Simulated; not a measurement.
The reference is TiAl (space group P4/mmm, No. 123; relaxed with 0.1 eV smearing).

```
CELL_PARAMETERS angstrom
      2.82407     0.00000     0.00000
      0.00000     2.82407     0.00000
      0.00000     0.00000     4.07475
ATOMIC_POSITIONS crystal
  Ti 0.00000 0.00000 0.00000
  Al 0.50000 0.50000 0.50000
```

Cartesian axes are those of the cell as printed.

The values are results of PBE, no spin-orbit coupling, not measurements.

Before the change:

- Pressure = 0.0 GPa

One thing is altered: a pure shear with ε_xz = ε_zx = 0.0057, atoms relaxed at fixed cell.

Task: What happens to the energy relative to the base?

Result: The energy grows by 0.7 meV/atom.

Task: Predict the new pressure.

Result: The pressure (mean of the normal stresses, compression positive) stays 0.0 GPa.

The cells carry an imposed strain or load. Stability against distortions was not tested. All final runs are without spin polarisation.
